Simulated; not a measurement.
A periodic model of amorphous Si16Al2O37 on silicon (001): The frame is taken from a snapshot of dynamics held at 300 K (mean kinetic temperature of the stretch 324 K), run with the CHGNet potential and a short-range wall. O atoms were pushed apart under 1.9 Å during the dynamics, to hinder bonds among them. The film was packed at a set density and make-up, and crystal atoms are held in the hot stages. The stretch lasted under a few ps.

```xyz
87
Lattice="7.7358 0.0000 0.0000 0.0000 7.7358 0.0000 0.0000 0.0000 25.2672" Properties=species:S:1:pos:R:3 pbc="T T T"
Si     1.8404     7.0260     0.5500
Si     1.8912     4.4614     0.2923
Si     6.0981     0.8302     0.1273
Si     5.8016     3.9490     0.4514
Si     7.6518     0.0378     1.6290
Si     7.5911     3.9606     1.8058
Si     3.6298     7.7131     1.8610
Si     3.7512     3.9464     1.6228
Si     0.0000     1.9339     3.0350
Si     0.0000     5.8018     3.0350
Si     3.8679     1.9339     3.0350
Si     3.8679     5.8018     3.0350
Si     1.9339     1.9339     4.4025
Si     1.9339     5.8018     4.4025
Si     5.8018     1.9339     4.4025
Si     5.8018     5.8018     4.4025
Si     1.9339     0.0000     5.7700
Si     1.9339     3.8679     5.7700
Si     5.8018     0.0000     5.7700
Si     5.8018     3.8679     5.7700
Si     0.0000     0.0000     7.1375
Si     0.0000     3.8679     7.1375
Si     3.8679     0.0000     7.1375
Si     3.8679     3.8679     7.1375
Si     0.1225     1.8842     8.5706
Si     7.2127     5.8667     8.5486
Si     3.8602     1.8662     8.3544
Si     3.5269     5.7081     8.4486
Si     2.1055     2.0426     9.8034
Si     1.3755     5.4370    10.1013
Si     5.8304     2.0638     9.6193
Si     5.2167     6.1467     9.7801
Si     1.6817     4.8446    15.3026
Si     3.1530     7.6285    11.5644
Si     1.5165     7.3587    22.7269
Si     4.1433     2.2524    17.9672
Si     5.2567     3.4242    20.4337
Si     4.7433     3.5439    11.1514
Si     6.4144     6.2451    23.4801
Si     7.6710     3.2852    20.1267
Si     4.1967     5.8950    21.3855
Si     6.0883     2.0173    12.1504
Si     4.0164     6.9044    18.3274
Si     6.8954     5.8511    14.5489
Si     4.6140     0.3238    14.1864
Si     4.7337     4.8222    16.3298
Si     0.4786     4.0342    12.6858
Si     0.9516     2.5531    17.2427
Al     2.1998     0.3445    16.3542
Al     1.5260     4.5862    22.4565
O      6.5254     0.0734    23.9795
O      5.2204     1.7285    13.5426
O      0.2953     5.9151    22.7200
O      2.6296     2.0487    17.2760
O      4.7475     0.6481    18.1477
O      5.4658     4.9574    10.9588
O      7.6205     2.5195    12.6314
O      4.4273     4.2190    21.5471
O      7.1329     5.2491    13.0683
O      1.2430     3.5792    21.0955
O      1.1323     4.0412    16.5780
O      5.0272     5.8629    17.5411
O      4.0829     3.0207    19.3798
O      0.5275     2.6476    18.7992
O      2.2897     7.4496    24.2596
O      4.7624     0.2287     0.7130
O      6.3993     2.2698    20.8005
O      4.8050     3.2871    16.9403
O      5.9672     7.1070    14.3798
O      0.7349     6.1819    15.2034
O      2.5668     1.3489    11.1860
O      3.7294     0.4795    15.5551
O      2.1756     4.0274    24.0258
O      4.0900     6.5800    19.9099
O      0.8992     4.3250    11.1557
O      1.9138     6.6183    11.2028
O      2.7464     5.9815    22.1584
O      5.4559     6.4878    22.1403
O      3.3492     5.2758    15.4732
O      5.8271     2.4424    25.0215
O      6.0481     5.0398    24.3682
O      2.5904     6.9358    17.6495
O      1.5574     4.0157    13.8630
O      6.5975     4.4831    19.9509
O      6.0306     4.7024    15.3595
O      4.5493     7.3667    10.7044
O      3.5579     7.3048    13.0865
```

Level of theory: PBE, scalar-relativistic without spin-orbit coupling (plane waves to 420 eV, PAW). Sampling: a 2×2×1 Γ-centred mesh; Fermi-Dirac width 0.05 eV; no spin polarisation.

Question: What static pressure (without the ions' kinetic part) does the frame have on this sampling and cutoff?

Answer: 0.92 GPa

Question: Give the forces on the atoms.

Answer: 
```json
[
 {"atom": "Si1", "Fx": "0.23", "Fy": "-0.79", "Fz": "-0.55"},
 {"atom": "Si2", "Fx": "-0.71", "Fy": "0.81", "Fz": "1.42"},
 {"atom": "Si3", "Fx": "0.71", "Fy": "0.83", "Fz": "-0.96"},
 {"atom": "Si4", "Fx": "-0.68", "Fy": "0.02", "Fz": "-1.30"},
 {"atom": "Si5", "Fx": "0.73", "Fy": "0.29", "Fz": "0.55"},
 {"atom": "Si6", "Fx": "1.85", "Fy": "-0.95", "Fz": "-1.03"},
 {"atom": "Si7", "Fx": "-0.42", "Fy": "0.29", "Fz": "-0.13"},
 {"atom": "Si8", "Fx": "0.21", "Fy": "-0.25", "Fz": "0.10"},
 {"atom": "Si9", "Fx": "0.24", "Fy": "0.08", "Fz": "0.16"},
 {"atom": "Si10", "Fx": "-0.55", "Fy": "1.30", "Fz": "0.81"},
 {"atom": "Si11", "Fx": "-0.48", "Fy": "0.89", "Fz": "0.35"},
 {"atom": "Si12", "Fx": "0.28", "Fy": "-0.59", "Fz": "1.06"},
 {"atom": "Si13", "Fx": "-0.23", "Fy": "0.21", "Fz": "0.13"},
 {"atom": "Si14", "Fx": "0.05", "Fy": "0.26", "Fz": "0.00"},
 {"atom": "Si15", "Fx": "-0.07", "Fy": "-0.02", "Fz": "-0.04"},
 {"atom": "Si16", "Fx": "0.17", "Fy": "-0.07", "Fz": "0.22"},
 {"atom": "Si17", "Fx": "0.12", "Fy": "-0.17", "Fz": "-0.09"},
 {"atom": "Si18", "Fx": "0.01", "Fy": "0.05", "Fz": "-0.02"},
 {"atom": "Si19", "Fx": "-0.03", "Fy": "-0.02", "Fz": "-0.02"},
 {"atom": "Si20", "Fx": "0.07", "Fy": "-0.10", "Fz": "0.00"},
 {"atom": "Si21", "Fx": "0.09", "Fy": "-0.26", "Fz": "0.21"},
 {"atom": "Si22", "Fx": "-0.42", "Fy": "0.11", "Fz": "0.61"},
 {"atom": "Si23", "Fx": "-0.64", "Fy": "-1.41", "Fz": "-0.94"},
 {"atom": "Si24", "Fx": "0.10", "Fy": "-0.28", "Fz": "-0.65"},
 {"atom": "Si25", "Fx": "-0.23", "Fy": "0.43", "Fz": "-0.48"},
 {"atom": "Si26", "Fx": "1.80", "Fy": "0.11", "Fz": "0.10"},
 {"atom": "Si27", "Fx": "0.54", "Fy": "0.31", "Fz": "0.37"},
 {"atom": "Si28", "Fx": "-1.87", "Fy": "-0.13", "Fz": "-0.27"},
 {"atom": "Si29", "Fx": "0.70", "Fy": "1.40", "Fz": "-0.99"},
 {"atom": "Si30", "Fx": "1.07", "Fy": "2.49", "Fz": "-1.41"},
 {"atom": "Si31", "Fx": "-0.23", "Fy": "-0.11", "Fz": "0.42"},
 {"atom": "Si32", "Fx": "0.22", "Fy": "-0.88", "Fz": "1.40"},
 {"atom": "Si33", "Fx": "2.96", "Fy": "-0.11", "Fz": "-0.42"},
 {"atom": "Si34", "Fx": "-0.01", "Fy": "-1.74", "Fz": "-0.67"},
 {"atom": "Si35", "Fx": "0.81", "Fy": "1.09", "Fz": "-0.29"},
 {"atom": "Si36", "Fx": "-0.21", "Fy": "-2.74", "Fz": "-0.64"},
 {"atom": "Si37", "Fx": "2.07", "Fy": "0.25", "Fz": "-0.18"},
 {"atom": "Si38", "Fx": "-1.20", "Fy": "-0.43", "Fz": "-1.00"},
 {"atom": "Si39", "Fx": "1.48", "Fy": "2.40", "Fz": "-3.94"},
 {"atom": "Si40", "Fx": "0.37", "Fy": "-0.79", "Fz": "2.63"},
 {"atom": "Si41", "Fx": "-0.48", "Fy": "-1.24", "Fz": "-0.39"},
 {"atom": "Si42", "Fx": "0.25", "Fy": "0.54", "Fz": "0.45"},
 {"atom": "Si43", "Fx": "1.77", "Fy": "0.98", "Fz": "-0.20"},
 {"atom": "Si44", "Fx": "0.04", "Fy": "-0.76", "Fz": "0.20"},
 {"atom": "Si45", "Fx": "-0.69", "Fy": "-0.58", "Fz": "0.12"},
 {"atom": "Si46", "Fx": "-0.41", "Fy": "-0.69", "Fz": "0.07"},
 {"atom": "Si47", "Fx": "-1.59", "Fy": "0.46", "Fz": "-0.35"},
 {"atom": "Si48", "Fx": "1.05", "Fy": "-2.01", "Fz": "-1.02"},
 {"atom": "Al49", "Fx": "-0.13", "Fy": "0.80", "Fz": "1.26"},
 {"atom": "Al50", "Fx": "0.96", "Fy": "-0.03", "Fz": "0.71"},
 {"atom": "O51", "Fx": "-0.03", "Fy": "-0.67", "Fz": "0.47"},
 {"atom": "O52", "Fx": "-0.30", "Fy": "-1.55", "Fz": "0.63"},
 {"atom": "O53", "Fx": "-1.14", "Fy": "0.26", "Fz": "1.56"},
 {"atom": "O54", "Fx": "-0.28", "Fy": "-0.23", "Fz": "0.97"},
 {"atom": "O55", "Fx": "-0.55", "Fy": "2.72", "Fz": "0.02"},
 {"atom": "O56", "Fx": "0.58", "Fy": "2.38", "Fz": "-0.39"},
 {"atom": "O57", "Fx": "-0.96", "Fy": "-0.44", "Fz": "-0.13"},
 {"atom": "O58", "Fx": "-0.46", "Fy": "1.12", "Fz": "0.01"},
 {"atom": "O59", "Fx": "1.03", "Fy": "-0.94", "Fz": "-0.24"},
 {"atom": "O60", "Fx": "-1.35", "Fy": "-0.05", "Fz": "-0.27"},
 {"atom": "O61", "Fx": "-0.24", "Fy": "0.03", "Fz": "0.20"},
 {"atom": "O62", "Fx": "-0.48", "Fy": "-0.12", "Fz": "-0.08"},
 {"atom": "O63", "Fx": "0.33", "Fy": "-0.20", "Fz": "0.40"},
 {"atom": "O64", "Fx": "0.10", "Fy": "-0.22", "Fz": "-0.99"},
 {"atom": "O65", "Fx": "-1.02", "Fy": "-0.01", "Fz": "-0.24"},
 {"atom": "O66", "Fx": "-0.68", "Fy": "-0.72", "Fz": "-0.70"},
 {"atom": "O67", "Fx": "0.26", "Fy": "0.43", "Fz": "-0.43"},
 {"atom": "O68", "Fx": "0.31", "Fy": "0.34", "Fz": "-0.58"},
 {"atom": "O69", "Fx": "-1.10", "Fy": "1.89", "Fz": "0.22"},
 {"atom": "O70", "Fx": "-1.20", "Fy": "0.41", "Fz": "-0.33"},
 {"atom": "O71", "Fx": "-0.19", "Fy": "-0.20", "Fz": "1.55"},
 {"atom": "O72", "Fx": "0.83", "Fy": "0.06", "Fz": "-2.19"},
 {"atom": "O73", "Fx": "-0.97", "Fy": "-0.16", "Fz": "-1.00"},
 {"atom": "O74", "Fx": "-0.30", "Fy": "-0.85", "Fz": "1.01"},
 {"atom": "O75", "Fx": "0.18", "Fy": "-1.19", "Fz": "0.35"},
 {"atom": "O76", "Fx": "0.01", "Fy": "-0.41", "Fz": "-0.66"},
 {"atom": "O77", "Fx": "-0.96", "Fy": "0.06", "Fz": "-0.20"},
 {"atom": "O78", "Fx": "0.92", "Fy": "0.34", "Fz": "1.38"},
 {"atom": "O79", "Fx": "-1.15", "Fy": "-1.42", "Fz": "0.37"},
 {"atom": "O80", "Fx": "0.66", "Fy": "-1.14", "Fz": "-0.04"},
 {"atom": "O81", "Fx": "-0.82", "Fy": "-2.11", "Fz": "2.47"},
 {"atom": "O82", "Fx": "-1.76", "Fy": "0.06", "Fz": "-0.30"},
 {"atom": "O83", "Fx": "1.24", "Fy": "0.41", "Fz": "1.52"},
 {"atom": "O84", "Fx": "-1.78", "Fy": "0.30", "Fz": "-0.53"},
 {"atom": "O85", "Fx": "0.88", "Fy": "0.95", "Fz": "-0.35"},
 {"atom": "O86", "Fx": "-0.07", "Fy": "0.47", "Fz": "-0.09"},
 {"atom": "O87", "Fx": "0.78", "Fy": "1.11", "Fz": "1.22"}
]
```
(forces in eV/Å)
